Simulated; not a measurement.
A structure of PtS2 on HfS2 (HfS2 octahedral (1T); PtS2 octahedral (1T); layers strained to one cell) off equilibrium:

```yaml
crystal:
  lattice:
    - [3.61773, 0.00000, 0.00000]
    - [-1.80887, 3.13305, 0.00000]
    - [0.00000, 0.00000, 26.46000]
  atoms:
    - { symbol: S, position: [0.66667, 0.33333, 0.34014] }
    - { symbol: Hf, position: [0.00000, 0.00000, 0.39494] }
    - { symbol: S, position: [0.33333, 0.66667, 0.44974] }
    - { symbol: S, position: [0.66667, 0.33333, 0.56689] }
    - { symbol: Pt, position: [0.00000, 0.00000, 0.61338] }
    - { symbol: S, position: [0.33333, 0.66667, 0.65986] }
```

Level of theory: PBE+D3(BJ) (plane waves to 420 eV, PAW). No spin–orbit coupling. Its k-point mesh 9×9×1, Fermi–Dirac width 0.01 eV. A dipole correction is on.

Problem. What forces act on the atoms (eV/Å, in the order given)?

Solution. 
```tsv
atom	Fx	Fy	Fz
S1	0.000	0.000	-0.060
Hf2	0.000	0.000	0.047
S3	0.000	0.000	0.127
S4	0.000	0.000	0.347
Pt5	0.000	0.000	-0.098
S6	0.000	0.000	-0.363
```
